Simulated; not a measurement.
The reference is a 15-atom supercell of KNbO3 in the cubic perovskite structure (space group Pm-3m, No. 221; a = 4.026 Å) at its relaxed geometry.

Method: PBE, no SOC.

One neutral defect a cell, atoms relaxed at fixed cell.

One change was made to it. Results:

```csv
quantity,base,after
pressure,0.0 GPa,8.1 GPa
largest displacement of a host atom from its site in the perfect cell,–,0.06 Å
```

What was done to the base?
A) K vacancy
B) Zr on a Nb site
C) Te on a O site, symmetric start

B, Zr on a Nb site. For comparison, the pressure in the other runs: Te on a O site, symmetric start gives 23.4 GPa; K vacancy gives -0.1 GPa.

The magnetic state is the one reached from the starting moments; the real material's order can differ, and small cells can't hold many antiferromagnetic ones. The cell is small, so the values are those of an ordered compound at a high defect concentration; dilute-limit values will differ. A case with no gap was solved on a k-mesh chosen for an insulator, which is coarse for it. Defects with a symmetric start kept the site's symmetry and may sit on a saddle; the others started slightly shaken. Starting moments died away, wholly or in part, for Te on a O site; another magnetic solution may exist. No Hubbard U is applied, and correlation can decide whether such a compound is a metal. Many cubic perovskites are stable only at high temperature; tilts and polar distortions were not tested. This is not the structure that KNbO3 has at room temperature and ambient pressure.
